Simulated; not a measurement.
zinc blende CdSe, (001) cell, strained to MgSe (CdSe held in this type, which need not be the stable form; held in plane at the lattice of MgSe): strain -3.24 and -3.24 % in plane, +4.34 % along the normal after relaxing.

```
CELL_PARAMETERS angstrom
      4.23929     0.00000     0.00000
      0.00000     4.23929     0.00000
      0.00000     0.00000     6.46469
ATOMIC_POSITIONS crystal
  Cd 0.00000 0.00000 0.00000
  Se 0.50000 0.00000 0.25000
  Cd 0.50000 0.50000 0.50000
  Se 0.00000 0.50000 0.75000
```

Methods: PBE (plane waves to 420 eV, PAW); r2SCAN (plane waves to 500 eV, PAW); PBE with spin-orbit coupling (plane waves to 420 eV, PAW); HSE06 (plane waves to 420 eV, PAW). Geometries and values that name no level are of the first. Values not marked SOC have no spin–orbit coupling; PBE gaps are too small against experiment. Its k-point mesh 7×7×5, Fermi–Dirac width 0.01 eV. HSE06 ran on meshes of its own (5×5×3); its edges and gaps are taken over the mesh and over extra points off it, mostly where PBE has its edges.

All levels ran on one geometry.

```csv
level,mesh,gap (eV),valence edge over the mean potential (eV),conduction edge (eV)
PBE,7×7×5,0.44,0.60,1.03
r2SCAN,7×7×5,0.92,0.30,1.22
HSE06,5×5×3,(withheld),(withheld),(withheld)
PBE+SOC,7×7×5,0.32,0.71,1.04
```

Problem. Fill in the missing entries.

Solution. 
- HSE06, gap (eV): 1.36
- HSE06, valence edge over the mean potential (eV): 0.02
- HSE06, conduction edge (eV): 1.39
